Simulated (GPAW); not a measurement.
GPAW run on CoSn (P6/mmm, 6 atoms in the cell): self-consistent single point.

Computed with PBEsol, GPAW PAW datasets PBEsol (made by gpaw-setup) (plane waves; GPAW 25.7.0).

```
CELL_PARAMETERS angstrom
      5.24761     0.00000     0.00000
     -2.62381     4.54457     0.00000
      0.00000     0.00000     4.18885
ATOMIC_POSITIONS crystal
  Co 0.00000 0.50000 0.00000
  Co 0.50000 0.00000 0.00000
  Co 0.50000 0.50000 0.00000
  Sn 0.66667 0.33333 0.50000
  Sn 0.33333 0.66667 0.50000
  Sn 0.00000 0.00000 0.00000
```

Reference input (self-consistent single point, DFT PBE, plane waves, GPAW PAW datasets PBE (gpaw-data 1.0.1)): mode = pw; ecut = 850 eV; xc = PBE; kpts = 6 6 7; mesh shift (steps) = 0 0 0; occupations.name = fermi-dirac; occupations.width = 0.1 eV; nbands = -10; convergence.density = 1e-05 e/electron; symmetry.symmorphic = false; symmetry.tolerance = 0.0005; maxiter = 120. This run's input differs from it in these lines:

```diff
@@ -17,3 +17,3 @@
 calc = GPAW(mode={'name': 'pw', 'ecut': 850},
-            xc='PBE',
+            xc='PBEsol',
             kpts={'size': (6, 6, 7), 'gamma': True},
```

Its files differ too (potentials: GPAW PAW datasets PBEsol (made by gpaw-setup)).

Output, abridged:

```
     iter     time        total  log10-change:
                         energy   eigst   dens
iter:   1 --:--:--   -46.610117
iter:   2 --:--:--   -43.815622   -0.53  -1.19
iter:   3 --:--:--   -42.098355   -0.77  -1.29
iter:   4 --:--:--   -41.577363   -1.36  -1.42
iter:   5 --:--:--   -41.375447   -1.39  -1.66
iter:   6 --:--:--   -41.405168   -2.58  -2.12
iter:   7 --:--:--   -41.371611c  -1.85  -1.99
iter:   8 --:--:--   -41.328407   -2.45  -2.22
iter:   9 --:--:--   -41.327535   -3.91  -2.73
iter:  10 --:--:--   -41.327082c  -3.58  -2.81
iter:  11 --:--:--   -41.328254c  -3.51  -3.01
iter:  12 --:--:--   -41.331144c  -3.98  -2.96
iter:  13 --:--:--   -41.326470c  -3.62  -2.75
iter:  14 --:--:--   -41.326741c  -3.73  -3.33
   [... 4 lines left out ...]
iter:  19 --:--:--   -41.326103c  -6.24  -3.90
iter:  20 --:--:--   -41.326126c  -6.44  -4.05
iter:  21 --:--:--   -41.326093c  -6.95  -4.12
iter:  22 --:--:--   -41.326108c  -6.53  -4.22
iter:  23 --:--:--   -41.326107c  -7.91c -4.79
iter:  24 --:--:--   -41.326107c  -8.92c -4.99
iter:  25 --:--:--   -41.326108c  -8.77c -5.03c
Converged after 25 iterations.

Dipole moment: (-0.000000, -0.000000, -0.000000) |e|*Ang

Energy contributions relative to reference atoms: (reference = -617414.291512)

Kinetic:        +52.481884
Potential:      -40.509849
External:        +0.000000
XC:             -52.806904
Entropy (-ST):   -0.135016
Local:           -0.423731
SIC:             +0.000000
--------------------------
Free energy:    -41.393616
Extrapolated:   -41.326108

Showing only first 2 kpts
 Kpt  Band  Eigenvalues  Occupancy
  0    32      8.98549    1.98294
  0    33      8.98556    1.98293
  0    34      9.88442    0.02859
  0    35     10.04276    0.00594

  1    32      8.96722    1.98577
  1    33      8.96730    1.98576
  1    34      9.88458    0.02854
  1    35     10.02188    0.00731

Fermi level: 9.46107

No gap
   [... lines left out ...]
  0 Co   -0.00000    0.00000    0.00000
  1 Co    0.00000    0.00000    0.00000
  2 Co   -0.00000    0.00000    0.00000
  3 Sn    0.00000    0.00000    0.00000
  4 Sn    0.00000    0.00000    0.00000
  5 Sn    0.00000   -0.00000    0.00000

Stress tensor:
     0.015492     0.000000     0.000000
     0.000000     0.015492     0.000000
     0.000000     0.000000     0.011215
Stress (GPa, Voigt): [2.4821 2.4821 1.7969 0.     0.     0.    ]
```

The run converged in 25 iterations. GPAW prints stress with tension positive. Against the reference run the pressure goes from 3.69 to -2.25 GPa.

The starting cell comes from a database of computed structures (which also holds hypothetical and non-ambient phases and stackings), without a prior relaxation at this level. Its lattice was rescaled by a random factor within 2.5 % of one. Spin polarisation is off.

Cost on one core of a shared machine: roughly 2 min.
